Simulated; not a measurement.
## Run on a (001) slab of BaF2 (cut from a parent of space group no. 225; 12 atoms in the cell): self-consistent single point

Level of theory: PBE, PAW files (plane waves).

Input as run:

Input:
```yaml
crystal:
  lattice:
    - [4.293080, 0.000000, 0.000000]
    - [-4.293080, 4.293080, 0.000000]
    - [0.000000, 0.000000, 24.895000]
  atoms:
    - { symbol: Ba, position: [0.000000, 0.000000, 0.468741] }
    - { symbol: Ba, position: [1.000000, 0.500000, 0.343700] }
    - { symbol: Ba, position: [0.000000, 0.000000, 0.718819] }
    - { symbol: Ba, position: [1.000000, 0.500000, 0.593782] }
    - { symbol: F, position: [0.500000, 0.000000, 0.406222] }
    - { symbol: F, position: [0.500000, 0.500000, 0.406222] }
    - { symbol: F, position: [0.500000, 0.500000, 0.281181] }
    - { symbol: F, position: [0.500000, 0.000000, 0.281181] }
    - { symbol: F, position: [0.500000, 0.000000, 0.656300] }
    - { symbol: F, position: [0.500000, 0.500000, 0.656300] }
    - { symbol: F, position: [0.500000, 0.500000, 0.531259] }
    - { symbol: F, position: [0.500000, 0.000000, 0.531259] }
kpoints:
  mp_grid:
    grid: [6, 6, 1]
hamiltonian:
  xc: pbe
  pseudopotentials:
    paw: { folder: ./paw }
    kind: paw
efield:
  axis: 3
  dipole_correction: true
scf:
  occupations:
    method: methfessel_paxton
    width: 0.1
output:
  forces: true
  eigenvalues: true
```

Log, with long lists cut:

```
WARN basis.ecutwfc = 420 eV, the default
WARN dft: RAYON_NUM_THREADS=1 ignored (pool sized by the plan → 1); use --threads N
Pseudopotentials: kind: paw
Pseudopotential: Ba, paw, valence charge 10
Pseudopotential: F, paw, valence charge 7
Crystal: 12 atoms, lattice volume = 458.828 Å³
Basis set: ecut = 420 eV, 8931 PW (Γ), exchange–correlation on 60×90×360 points (8 copies of the dense FFT grid, shifted against one another)
Bands: 60, of which v1, the nominal top of the filled ones, is band 48 counted from 1 (47 counted from 0)
Symmetry: 8 space group operations
Space group: P4mm (ITA 99), of the structure as read, at distance tolerance 7.7e-5 Å
k-points: 10 of 36
Initial density: superposition of atomic densities (neutral atoms: chi_scale 0, normalization atom)
Initial wavefunctions: pseudopotential atomic-orbital guess
Eigensolver: davidson
Functional: x = pbe(κ = 0.804, μ = 0.2195149727645171), c = pbe(β = 0.06672455060314922)
SCF iter   1: F=—  HF=-30296.119866 eV  |F-HF|=—  |Δ(HF+E_count)|=         —  Δρ=7.47e-2  dr2=5.19e1  ethr=3.10e-3  p=0.000 e·Å  D=1.53e-9 V/Å  ΔV_dip=-0.00 eV  dr2_dipole=2.85e1  V_vac-E_F(+/−)=8.98/8.98 eV  ⟨swp⟩=12.0  Hψ=3358  notcnv=0  defer=3
all-band conjugate gradients solve this SCF's bands
efield: sawtooth ramp at fractional position 0.9500 (placed from the atoms, in the widest stretch of the axis that holds none …
preconditioner: auto → Resta (q_TF=auto, 2.102 Å⁻¹)
SCF iter   2: F=—  HF=-30720.618573 eV  |F-HF|=—  |Δ(HF+E_count)|=    4.24e2  S|Δr|=    0.00e0  Δρ=5.32e-1  dr2=2.43e4  ethr=3.10e-3  p=3.694 e·Å  D=1.46e0 V/Å  ΔV_dip=-36.27 eV  dr2_dipole=2.37e4  V_vac-E_F(+/−)=-7.24/29.03 eV  ⟨swp⟩=32.2  Hψ=15384 [...]
   [... lines left out ...]
SCF iter  27: F=-30282.905727 eV  HF=-30282.905727 eV  |F-HF|=1.36e-8  |Δ(HF+E_count)|=   1.61e-8  S|Δr|=    0.00e0  Δρ=3.50e-6  dr2=8.31e-8  ethr=1.04e-10  p=0.774 e·Å  D=3.05e-1 V/Å  ΔV_dip=-7.60 eV  dr2_dipole=4.79e-11  V_vac-E_F(+/−)=3.08/10.69 [...]
WARN: efield: at this solve's end the planar-averaged density reaches 1.80e-4 e/Å³ inside the ramp window [0.9098, 0.0902] (bound 1e-5 e/Å³) …
SCF 1 converged in 27 iterations: F = -30282.905727 eV  dr2 = 8.31e-8
SCF converged after 27 iterations
Stability not checked (fill_not_monotonic)
Free energy (F): -30282.905727 eV
Harris-Foulkes:  -30282.905727 eV  (|F-HF|=1.36e-8)
Internal energy: -30282.904225 eV  (E = F + TS)
E sigma→0 (E₀):  -30282.905352 eV
Entropy (-TS):   -0.001502 eV (-0.125 meV/atom)
Fermi energy:    -0.093591 eV
Step filling:    the computed levels leave a gap of 0.0290 eV = 0.3 smearing widths
Dipole field:    D = 0.305230 V/Å  (p = 0.773955 e·Å, saw-weighted, corrected)
Work function:   Φ+ = withheld (plateau slope 1.6e-2 eV/Å)   Φ− = 10.6857 eV
Levels:          The Fermi level and band energies are counted from a zero that moves with the ramp; work functions are not
Vacuum region:   at the solve's end the planar-averaged density reaches 1.80e-4 e/Å³ inside the ramp window [0.9098, 0.0902] (bound 1e-5 e/Å³)
--- Per-component energies (eV) ---
  E_band       = -998.984777
  E_kinetic    = 2219.096530
  E_local      = -53384.510146  (includes V_loc(G=0)·N_el)
  E_nonlocal   = 1070.134241
  E_hartree    = 25572.824861
  E_xc         = -1412.122149
  E_vxc        = -1306.249084  (∫ρ·V_xc dr)
  E_paw        = -22418.322663  (= ΣΔE_a)
  E_vpaw       = -747.109144  (= ΣTr[D̂ρ^β])
  E_aug_tail   = 0.005546  (compensation charges beyond the density's cutoff)
  E_efield     = 0.118117  (sawtooth field / dipole correction)
  E_vefield    = 4.036434  (∫n·V_field dr)
  E_ewald      = 18069.871438
  E_smearing   = -0.001502  (= −TS)
  E_closure    = 0.000000  (closes the sum)
  Σ components = -30282.905727   (vs F -30282.905727, Δ=0.00e0)
--- Forces (eV/Å), atoms counted from 1 ---
  atom   1  Ba     0.00000000     0.00000000    -1.68255725
   [... lines left out ...]
  atom   8  F      0.00000000     0.00000000     0.47048097
  atom   9  F      0.00000000     0.00000000     0.86230998
  atom  10  F      0.00000000     0.00000000     0.86230998
  atom  11  F      0.00000000     0.00000000     0.83882129
  atom  12  F      0.00000000    -0.00000000     0.83882129
  max |Σ_I F_I| component: 5.60e-4 eV/Å
--- Band table (eV; the first three rows and the last of 10) ---
  k-point 0: bands = ["-29.5454", "-27.3442", "-25.3987", "-24.7589", "-24.7152", "-23.4374", "-22.7526", "-22.7183", "-20.8037", "-20.7658", "-19.1265", "-18.9948", "-14.6101", "-14.6101", "-14.5100", "-12.5091", "-12.5091", "-12.1546", "-10.5589", [...]
  k-point 1: bands = ["-29.5331", "-27.3188", "-25.3730", "-24.7737", "-24.7387", "-23.4120", "-22.7698", "-22.7416", "-20.8194", "-20.7893", "-19.1293", "-19.0122", "-14.6845", "-14.5995", "-14.5010", "-12.5122", "-12.4964", "-12.2281", "-10.5613", [...]
  k-point 2: bands = ["-29.5081", "-27.2661", "-25.3200", "-24.8108", "-24.7812", "-23.3596", "-22.8095", "-22.7842", "-20.8570", "-20.8319", "-19.1343", "-19.0459", "-14.7582", "-14.5783", "-14.5575", "-12.5161", "-12.4707", "-12.3687", "-10.5644", [...]
  k-point 9: bands = ["-29.4480", "-27.1226", "-25.1783", "-24.8993", "-24.8993", "-23.2165", "-22.9009", "-22.9009", "-20.9484", "-20.9484", "-19.1325", "-19.1325", "-14.7299", "-14.7299", "-14.7260", "-12.7362", "-12.4467", "-12.4467", "-10.8014", [...]
```

The run converged in 27 iterations.

The starting cell comes from a database of computed structures (which also holds hypothetical and non-ambient phases and stackings), without a prior relaxation at this level. The slab is cut from that crystal, and its faces are unrelaxed. It is polar: one face ends in a Ba plane, the other in a F plane. The large dipole, the unequal vacuum levels and the missing gap belong to this cut, not to bulk BaF2, which is a wide-gap insulator. Its lattice was rescaled in the plane by a random factor within 2.5 % of one. Spin polarisation is off, though cut faces can carry moments; the slab shows no gap. Forces in this geometry exceed 1 eV/Å.

Cost on one core of a shared machine: roughly 60 s.
